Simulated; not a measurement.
Starting geometry of a relaxation of a model of amorphous Ga24O38Ge, as a machine-learned potential (CHGNet) left it. It is a model cell: composition and starting density were chosen by hand, and all elements were melted together.

```
Ga24GeO38
1.0
    9.24176     0.00000     0.00000
    0.00000     9.24176     0.00000
    0.00000     0.00000     9.24176
Ga O Ge
24 38 1
Direct
  0.64411   0.63263   0.87202
  0.16980   0.36079   0.81608
  0.81558   0.56656   0.40705
  0.47642   0.04626   0.15924
  0.55356   0.17326   0.55557
  0.75674   0.40035   0.08023
  0.32634   0.02148   0.82123
  0.98148   0.81348   0.20184
  0.66999   0.92573   0.95905
  0.50871   0.32368   0.86070
  0.80886   0.10340   0.26252
  0.74812   0.87955   0.48316
  0.18804   0.50522   0.17565
  0.17093   0.15207   0.24724
  0.52451   0.54570   0.57608
  0.40177   0.73735   0.11817
  0.92157   0.86240   0.79296
  0.81626   0.36709   0.70839
  0.09495   0.00176   0.56719
  0.49791   0.38146   0.26083
  0.13554   0.70048   0.93602
  0.15229   0.65114   0.57380
  0.97670   0.15029   0.96885
  0.39853   0.84772   0.47841
  0.30621   0.80324   0.94448
  0.42440   0.02060   0.61182
  0.71728   0.80217   0.79453
  0.35425   0.64474   0.53763
  0.33159   0.24088   0.81974
  0.01855   0.55230   0.44272
  0.17066   0.49741   0.96901
  0.98821   0.00636   0.27088
  0.14738   0.69957   0.18639
  0.84016   0.02783   0.89404
  0.05402   0.69914   0.74614
  0.78291   0.48635   0.89929
  0.40438   0.88368   0.26267
  0.67439   0.00597   0.15105
  0.38440   0.19869   0.24593
  0.96048   0.78777   0.99788
  0.89407   0.29795   0.52989
  0.13387   0.00441   0.76593
  0.69044   0.07507   0.43206
  0.48678   0.03104   0.94961
  0.18875   0.84436   0.48951
  0.98023   0.29375   0.82307
  0.73246   0.53116   0.59147
  0.83328   0.75743   0.33229
  0.87129   0.24367   0.12680
  0.64509   0.24783   0.72552
  0.38605   0.54221   0.20316
  0.56698   0.32967   0.05485
  0.11983   0.35317   0.28166
  0.70274   0.46824   0.26504
  0.15530   0.12494   0.04978
  0.90576   0.92977   0.59586
  0.15123   0.16453   0.46135
  0.49962   0.51860   0.78554
  0.58724   0.76729   0.50176
  0.17672   0.43030   0.62507
  0.59162   0.73533   0.03909
  0.49982   0.35694   0.47092
  0.06927   0.35298   0.47982
```

The numbers are results of PBE, scalar-relativistic without spin-orbit coupling (plane waves to 420 eV, PAW), not measurements. Sampling: the zone centre alone; Fermi-Dirac width 0.02 eV; no spin polarisation. The cell may change its shape at fixed volume.

Cut-offs for bonds: Ga-Ga 2.68 Å, Ga-O 2.32 Å, Ga-Ge 2.66 Å, O-O 1.58 Å, O-Ge 2.23 Å, Ge-Ge 2.81 Å. Two cations that share two anions don't count as bonded, nor two that share one unless they lie closer than Ga-Ga 2.61 Å, Ga-Ge 2.59 Å, Ge-Ge 2.57 Å.

Question: What does the relaxation do?

Answer: The energy falls by 8 meV/atom in 11 steps, and the largest force component goes from 0.37 to 0.014 eV/Å. Self-consistency was reached. Stress components of up to 0.7 GPa stay. Mean coordination at one set of cut-offs (metal atoms count anions alone where O, N, F or Cl are present): Ga 4.38 to 4.33, O 2.89 to 2.87, Ge 5.00 to 5.00.

Question: How do the atoms move (Å, apart from the cell's own change and a common shift)?

Answer: 
```json
[
 {"atom": "Ga7", "dx": "0.06", "dy": "0.24", "dz": "-0.21"},
 {"atom": "O25", "dx": "0.07", "dy": "-0.32", "dz": "0.00"},
 {"atom": "Ga16", "dx": "0.15", "dy": "-0.09", "dz": "-0.06"},
 {"atom": "O28", "dx": "-0.05", "dy": "-0.03", "dz": "-0.17"},
 {"atom": "O31", "dx": "-0.14", "dy": "-0.03", "dz": "0.09"},
 {"atom": "O41", "dx": "-0.04", "dy": "0.13", "dz": "-0.09"},
 {"atom": "O44", "dx": "-0.07", "dy": "-0.11", "dz": "-0.10"},
 {"atom": "O26", "dx": "0.01", "dy": "0.10", "dz": "-0.10"},
 {"atom": "Ga13", "dx": "0.02", "dy": "0.10", "dz": "0.10"},
 {"atom": "Ga14", "dx": "0.07", "dy": "0.10", "dz": "0.05"},
 {"atom": "O61", "dx": "0.13", "dy": "0.00", "dz": "0.01"},
 {"atom": "O53", "dx": "0.10", "dy": "0.05", "dz": "0.06"},
 {"atom": "Ga10", "dx": "-0.01", "dy": "0.12", "dz": "-0.02"},
 {"atom": "Ga17", "dx": "-0.02", "dy": "-0.11", "dz": "0.05"},
 {"atom": "O29", "dx": "0.01", "dy": "0.12", "dz": "0.03"},
 {"atom": "O59", "dx": "-0.08", "dy": "0.04", "dz": "0.07"},
 {"atom": "O33", "dx": "-0.06", "dy": "0.02", "dz": "0.10"},
 {"atom": "O42", "dx": "0.07", "dy": "0.09", "dz": "0.02"},
 {"atom": "Ga1", "dx": "0.11", "dy": "-0.01", "dz": "-0.03"},
 {"atom": "O48", "dx": "-0.05", "dy": "-0.05", "dz": "0.08"},
 {"atom": "O38", "dx": "-0.08", "dy": "0.06", "dz": "-0.04"},
 {"atom": "Ga15", "dx": "-0.04", "dy": "0.10", "dz": "-0.02"},
 {"atom": "Ga6", "dx": "0.05", "dy": "-0.09", "dz": "0.01"},
 {"atom": "O46", "dx": "0.00", "dy": "-0.10", "dz": "-0.03"},
 {"atom": "Ga8", "dx": "-0.04", "dy": "-0.03", "dz": "0.09"},
 {"atom": "O57", "dx": "-0.09", "dy": "0.03", "dz": "0.04"},
 {"atom": "Ga5", "dx": "0.01", "dy": "0.06", "dz": "-0.09"},
 {"atom": "O32", "dx": "-0.08", "dy": "-0.05", "dz": "0.03"},
 {"atom": "Ga23", "dx": "0.04", "dy": "-0.09", "dz": "-0.02"},
 {"atom": "O34", "dx": "0.03", "dy": "-0.09", "dz": "0.02"},
 {"atom": "Ga24", "dx": "-0.04", "dy": "-0.03", "dz": "-0.08"},
 {"atom": "Ga4", "dx": "-0.06", "dy": "-0.03", "dz": "-0.06"},
 {"atom": "Ga2", "dx": "-0.05", "dy": "0.00", "dz": "0.08"},
 {"atom": "O47", "dx": "-0.05", "dy": "0.05", "dz": "0.06"},
 {"atom": "Ga21", "dx": "-0.01", "dy": "-0.04", "dz": "0.08"},
 {"atom": "Ga12", "dx": "-0.05", "dy": "-0.03", "dz": "0.06"},
 {"atom": "O37", "dx": "0.01", "dy": "-0.04", "dz": "-0.07"},
 {"atom": "O40", "dx": "-0.02", "dy": "-0.07", "dz": "0.04"},
 {"atom": "O27", "dx": "0.02", "dy": "-0.03", "dz": "-0.08"},
 {"atom": "O60", "dx": "0.00", "dy": "0.05", "dz": "0.06"},
 {"atom": "Ga3", "dx": "0.02", "dy": "-0.05", "dz": "0.06"},
 {"atom": "Ga9", "dx": "-0.03", "dy": "0.00", "dz": "-0.07"},
 {"atom": "O58", "dx": "0.00", "dy": "0.07", "dz": "0.02"},
 {"atom": "O62", "dx": "0.03", "dy": "0.05", "dz": "-0.04"},
 {"atom": "Ga22", "dx": "0.01", "dy": "0.06", "dz": "-0.03"},
 {"atom": "Ge63", "dx": "0.00", "dy": "0.06", "dz": "0.04"},
 {"atom": "O51", "dx": "0.03", "dy": "-0.03", "dz": "-0.06"},
 {"atom": "Ga19", "dx": "-0.07", "dy": "0.00", "dz": "-0.02"},
 {"atom": "O39", "dx": "0.02", "dy": "-0.05", "dz": "0.04"},
 {"atom": "O49", "dx": "0.04", "dy": "-0.03", "dz": "0.04"},
 {"atom": "O54", "dx": "0.05", "dy": "-0.02", "dz": "0.00"},
 {"atom": "Ga20", "dx": "0.01", "dy": "0.00", "dz": "-0.05"},
 {"atom": "O55", "dx": "0.02", "dy": "0.04", "dz": "0.03"},
 {"atom": "O36", "dx": "0.02", "dy": "-0.05", "dz": "-0.01"},
 {"atom": "O56", "dx": "0.00", "dy": "-0.04", "dz": "0.03"},
 {"atom": "O45", "dx": "0.01", "dy": "0.05", "dz": "0.00"},
 {"atom": "Ga11", "dx": "-0.01", "dy": "-0.05", "dz": "-0.01"},
 {"atom": "O43", "dx": "0.03", "dy": "-0.02", "dz": "0.04"},
 {"atom": "O52", "dx": "0.03", "dy": "-0.03", "dz": "0.01"},
 {"atom": "O50", "dx": "-0.03", "dy": "0.03", "dz": "0.01"},
 {"atom": "O35", "dx": "0.02", "dy": "0.03", "dz": "0.01"},
 {"atom": "Ga18", "dx": "-0.03", "dy": "-0.02", "dz": "0.01"},
 {"atom": "O30", "dx": "0.00", "dy": "0.02", "dz": "0.02"}
]
```
